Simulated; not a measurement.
The reference is BeS in the zinc blende structure (space group F-43m, No. 216; a = 4.868 Å). Axes: x, y, z lie along the cube axes.

Calculations: DFT with r2SCAN, PAW potentials and a 500 eV plane-wave cutoff, without spin-orbit coupling, earlier PAW set.

A first run, uniaxial strain ε_xx = −1.09 %, gives secant values C11 ≈ 170 GPa and C12 ≈ 67 GPa from its stress. A second run applies isotropic strain −0.90 %.

Problem. What does linear elasticity predict for the bulk modulus −ΔP/(ΔV/V₀) in the second run, and what does the run give?

Solution. Linear elasticity: (C11 + 2 C12)/3 ≈ 100 GPa, to two significant figures. In the run, the pressure rises from 0.002 to 2.784 GPa as the volume falls from 14.423 to 14.037 Å³ per atom. This gives a modulus a few per cent above the linear value, since the crystal stiffens under compression.

Whether these cells are dynamically stable was not tested.
